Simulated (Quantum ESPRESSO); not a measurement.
**A self-consistent single point of C (a hexagonal stacking polytype of diamond, not graphite; P6_3/mmc, 12 atoms in the cell) with Quantum ESPRESSO**

Method: LDA (PZ), GBRV 1.5 ultrasoft (LDA) pseudopotentials (plane waves; Quantum ESPRESSO).

Input as run:

```fortran
&CONTROL
  calculation = 'scf',
  prefix = 'scf',
  outdir = './tmp',
  pseudo_dir = './',
  tprnfor = .true.,
  tstress = .true.,
/
&SYSTEM
  ibrav = 0,
  nat = 12,
  ntyp = 1,
  ecutwfc = 40,
  ecutrho = 200,
  occupations = 'smearing',
  smearing = 'gauss',
  degauss = 0.00147,
/
&ELECTRONS
  conv_thr = 1e-10,
  mixing_beta = 0.4,
/
ATOMIC_SPECIES
C     12.0110  c_lda_v1.2.uspp.F.UPF
ATOMIC_POSITIONS {crystal}
C     0.6666666667    0.3333333333    0.3549400000
C     0.3333333333    0.6666666667    0.6450600000
C     0.3333333333    0.6666666667    0.8549400000
C     0.6666666667    0.3333333333    0.1450600000
C     0.6666666667    0.3333333333    0.0207600000
C     0.3333333333    0.6666666667    0.9792400000
C     0.3333333333    0.6666666667    0.5207600000
C     0.6666666667    0.3333333333    0.4792400000
C     0.0000000000    0.0000000000    0.6868500000
C     0.0000000000    0.0000000000    0.3131500000
C     0.0000000000    0.0000000000    0.1868500000
C     0.0000000000    0.0000000000    0.8131500000
K_POINTS {automatic}
12 12 3  0 0 0
CELL_PARAMETERS {bohr}
   4.7480505024     0.0000000000     0.0000000000
  -2.3740252512     4.1119323535     0.0000000000
   0.0000000000     0.0000000000    23.4183176159
```

Log, with long lists cut:

```
     Message from routine setup:
     using ibrav=0 with symmetry is DISCOURAGED, use correct ibrav instead
     G-vector sticks info
     --------------------
     sticks:   dense  smooth     PW     G-vecs:    dense   smooth      PW
     Sum         313     253     85                21933    15731    2981

     bravais-lattice index     =            0
     lattice parameter (alat)  =       4.7481  a.u.
     unit-cell volume          =     457.2113 (a.u.)^3
     number of atoms/cell      =           12
     number of atomic types    =            1
     number of electrons       =        48.00
     number of Kohn-Sham states=           29
     kinetic-energy cutoff     =      40.0000  Ry
     charge density cutoff     =     200.0000  Ry
     scf convergence threshold =      1.0E-10
     mixing beta               =       0.4000
     number of iterations used =            8  plain     mixing
     Exchange-correlation= SLA  PZ   NOGX NOGC
                           (   1   1   0   0   0   0   0)

     crystal axes: (cart. coord. in units of alat)
               a(1) = (   1.000000   0.000000   0.000000 )
               a(2) = (  -0.500000   0.866025   0.000000 )
               a(3) = (   0.000000   0.000000   4.932196 )

     reciprocal axes: (cart. coord. in units 2 pi/alat)
               b(1) = (  1.000000  0.577350 -0.000000 )
               b(2) = (  0.000000  1.154701  0.000000 )
               b(3) = (  0.000000 -0.000000  0.202749 )

     ./c_lda_v1.2.uspp.F.UPF
     Pseudo is Ultrasoft + core correction, Zval =  4.0
     Using radial grid of  721 points,  4 beta functions with:
     Q(r) pseudized with  8 coefficients,  rinner =    1.100   1.100   1.100

     atomic species   valence    mass     pseudopotential
     C                 4.00    12.01100     C ( 1.00)

     24 Sym. Ops., with inversion, found (12 have fractional translation)

   Cartesian axes

     site n.     atom                  positions (alat units)
         1        C      tau(   1) = (   0.5000000   0.2886751   1.7506338  )
         2        C      tau(   2) = (  -0.0000000   0.5773503   3.1815626  )
         3        C      tau(   3) = (  -0.0000000   0.5773503   4.2167320  )
         4        C      tau(   4) = (   0.5000000   0.2886751   0.7154644  )
         5        C      tau(   5) = (   0.5000000   0.2886751   0.1023924  )
         6        C      tau(   6) = (  -0.0000000   0.5773503   4.8298040  )
         7        C      tau(   7) = (  -0.0000000   0.5773503   2.5684906  )
         8        C      tau(   8) = (   0.5000000   0.2886751   2.3637058  )
         9        C      tau(   9) = (   0.0000000   0.0000000   3.3876791  )
        10        C      tau(  10) = (   0.0000000   0.0000000   1.5445173  )
        11        C      tau(  11) = (   0.0000000   0.0000000   0.9215809  )
        12        C      tau(  12) = (   0.0000000   0.0000000   4.0106155  )

     number of k points=    38  Gaussian smearing, width (Ry)=  0.0015
                       cart. coord. in units 2pi/alat
        k(    1) = (   0.0000000   0.0000000   0.0000000), wk =   0.0046296
        k(    2) = (   0.0000000   0.0000000   0.0675831), wk =   0.0092593
        k(    3) = (   0.0000000   0.0962250   0.0000000), wk =   0.0277778
   [... 35 lines left out ...]

     Dense  grid:    21933 G-vectors     FFT dimensions: (  24,  24, 108)

     Smooth grid:    15731 G-vectors     FFT dimensions: (  20,  20,  96)

     Initial potential from superposition of free atoms

     starting charge      47.9996, renormalised to      48.0000

     Self-consistent Calculation

     iteration #  1     ecut=    40.00 Ry     beta= 0.40
     Davidson diagonalization with overlap
     ethr =  1.00E-02,  avg # of iterations =  2.4

     total energy              =    -138.39051616 Ry
     estimated scf accuracy    <       0.73867800 Ry

     iteration #  2     ecut=    40.00 Ry     beta= 0.40
     Davidson diagonalization with overlap
     ethr =  1.54E-03,  avg # of iterations =  1.0

     total energy              =    -138.31059064 Ry
     estimated scf accuracy    <       0.18529963 Ry

     iteration #  3     ecut=    40.00 Ry     beta= 0.40
     Davidson diagonalization with overlap
     ethr =  3.86E-04,  avg # of iterations =  3.8

     total energy              =    -138.33250246 Ry
     estimated scf accuracy    <       0.00157122 Ry

   [... 7 blocks of this kind left out ...]

     iteration # 11     ecut=    40.00 Ry     beta= 0.40
     Davidson diagonalization with overlap
     ethr =  2.32E-12,  avg # of iterations =  2.4

     total energy              =    -138.33293347 Ry
     estimated scf accuracy    <          3.4E-10 Ry

     iteration # 12     ecut=    40.00 Ry     beta= 0.40
     Davidson diagonalization with overlap
     ethr =  7.02E-13,  avg # of iterations =  1.5

     End of self-consistent calculation

          k = 0.0000 0.0000 0.0000 (  1967 PWs)   bands (ev):

    -8.2057  -7.4844  -7.4030  -5.2378  -5.1738  -2.4166  -0.2410   3.7527
     3.8301   9.3760   9.3966  10.3708  10.3708  10.8617  10.8617  10.9091
    10.9091  12.1830  12.1830  12.2854  12.2854  13.1109  13.2635  13.2635
    18.6160  18.6160  18.7342  19.7028  19.7028

          k = 0.0000 0.0000 0.0676 (  1955 PWs)   bands (ev):

    -8.1210  -7.8675  -6.8544  -6.1068  -4.1736  -3.0872   0.5701   2.0749
     5.6223   7.5100  10.4293  10.4293  10.6022  10.6022  11.1360  11.2672
    11.2672  11.7257  11.7257  12.5290  12.7301  12.7301  13.1134  13.1134
    18.7976  18.7976  19.0883  19.2597  19.2597

   [... 36 blocks of this kind left out ...]

     the Fermi energy is    15.1775 ev

!    total energy              =    -138.33293347 Ry
     estimated scf accuracy    <          4.3E-11 Ry
     smearing contrib. (-TS)   =      -0.00000000 Ry
     internal energy E=F+TS    =    -138.33293347 Ry

     The total energy is F=E-TS. E is the sum of the following terms:
     one-electron contribution =      47.83015400 Ry
     hartree contribution      =      11.54399171 Ry
     xc contribution           =     -44.10709059 Ry
     ewald contribution        =    -153.59998859 Ry

     convergence has been achieved in  12 iterations

     Forces acting on atoms (cartesian axes, Ry/au):

     atom    1 type  1   force =     0.00000000    0.00000000   -0.00026056
     atom    2 type  1   force =     0.00000000   -0.00000000    0.00026056
     atom    3 type  1   force =     0.00000000   -0.00000000   -0.00026056
     atom    4 type  1   force =    -0.00000000    0.00000000    0.00026056
     atom    5 type  1   force =     0.00000000   -0.00000000    0.00016899
     atom    6 type  1   force =     0.00000000    0.00000000   -0.00016899
     atom    7 type  1   force =     0.00000000    0.00000000    0.00016899
     atom    8 type  1   force =    -0.00000000   -0.00000000   -0.00016899
     atom    9 type  1   force =     0.00000000   -0.00000000   -0.00041884
     atom   10 type  1   force =    -0.00000000    0.00000000    0.00041884
     atom   11 type  1   force =     0.00000000    0.00000000   -0.00041884
     atom   12 type  1   force =     0.00000000   -0.00000000    0.00041884

     Total force =     0.001043     Total SCF correction =     0.000006

          total   stress  (Ry/bohr**3)                   (kbar)     P=     -108.71
  -0.00073880  -0.00000000   0.00000000         -108.68       -0.00        0.00
  -0.00000000  -0.00073880   0.00000000           -0.00     -108.68        0.00
   0.00000000   0.00000000  -0.00073929            0.00        0.00     -108.75

   JOB DONE.
```

The run converged in 12 iterations.

The starting cell comes from a database of computed structures (which also holds hypothetical and non-ambient phases and stackings), without a prior relaxation at this level. With a pressure of about -11 GPa the cell is away from its equilibrium volume at this level.
